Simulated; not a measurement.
The parent structure is SnO in the litharge type structure (space group P4/nmm, No. 129; a = 3.770 Å, c = 4.560 Å; layered, stacked along the Cartesian z axis). Axes: x, y, z lie along a, b, c of the conventional cell.

Level of theory: plane-wave PAW DFT at the PBEsol-D3(BJ) level (unnamed code 420 eV), no SOC.

Before the change:

| Property | Result |
|---|---|
| Pressure | 0.0 GPa |

The change: uniaxial strain ε_xx = +3.17 %, all other strain components held at zero; the atoms relax in the strained cell.

Task: How does this affect the pressure, energy relative to the base and largest internal atomic displacement?

Result: The pressure (mean of the normal stresses, compression positive) goes from zero to -2.0 GPa; the energy increases by 4.8 meV/atom; the largest internal atomic displacement amounts to 0.027 Å.

At this level SnO comes out with overlapping bands and too short a layer spacing c, whereas real SnO is a semiconductor with a small indirect gap. Without a gap, meshes like the base's 12×12×10 leave anisotropic stresses uncertain by several tenths of a GPa, and small strain energies with them. No phonon test of stability was made. All final runs are without spin polarisation.
